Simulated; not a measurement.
We consider CdI2 (P3m1, No. 156, 9 atoms in the cell; start mp-570437; another space group than a measured phase of this formula), described by PBE-D3(BJ) (plane waves, PAW).

Settings: plane-wave cutoff 500 eV, 12×12×2 k mesh (along the axes of the cell as run), Fermi–Dirac smearing 0.05 eV, scalar-relativistic PAW data made under PBE.

Cell (relaxed at this level):

```
CdI2
1.0
    4.24171     0.00000     0.00000
   -2.12086     3.67343     0.00000
    0.00000     0.00000    20.47521
Cd I
3 6
Direct
  0.00000   0.00000   0.08334
  0.33333   0.66667   0.41677
  0.33333   0.66667   0.74985
  0.00000   0.00000   0.66537
  0.66667   0.33333   0.83438
  0.66667   0.33333   0.16787
  0.00000   0.00000   0.33227
  0.33333   0.66667   0.99886
  0.66667   0.33333   0.50129
```

### Question
Estimate the band gap that the calculation returns.

### Answer

band gap: 2.23 eV (on the SCF k mesh)

Note: the relaxation could not lower the start's symmetry, so the cell can be a saddle point above a distorted one.

Spin–orbit coupling is not included; with these elements it can move the gap by several tenths of an eV or more.

Static lattice: no zero-point or thermal effects.

It cost around 8 core-minutes (rough) of CPU time.

A start named mp-… is a Materials Project structure, which need not be a measured phase.
